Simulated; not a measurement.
**ZrO2: response to strain**

Consider ZrO2 (space group P4_2/nmc, No. 137; a = 3.6208 Å, c = 5.2843 Å). Axes: x, y, z lie along a, b, c of the conventional cell.

Strains are applied to the cell and any free atomic positions relax; under biaxial strain the out-of-plane vector relaxes too; under stress the whole cell relaxes.

Levels (PAW, earlier PAW set): PBE (420 eV, no spin-orbit coupling); r2SCAN (500 eV, no spin-orbit coupling); HSE06 (420 eV, no spin-orbit coupling); PBE+SOC (420 eV, noncollinear with spin-orbit coupling).

Band gaps by level, all at the geometries relaxed with PBE:

```csv
case,PBE,r2SCAN,HSE06,PBE+SOC
base,4.04 eV,4.58 eV,5.68 eV,4.04 eV
"biaxial strain +3.89 %, plane normal [001], relaxed out of plane",3.31 eV,3.82 eV,4.89 eV,3.31 eV
uniaxial strain ε_yy = +2.10 %,3.87 eV,4.40 eV,5.50 eV,3.87 eV
"uniaxial stress, 5 GPa tension along z",4.14 eV,4.67 eV,5.75 eV,–
```

Single points use the geometry relaxed with PBE. HSE06 was sampled on its mesh, a few special points and the semilocal edge points, so its gap is an upper bound. Differences between runs with and without spin-orbit coupling are approximate. Beyond what the load breaks, stability against distortions was not tested. This is not the structure that ZrO2 has at room temperature and ambient pressure.
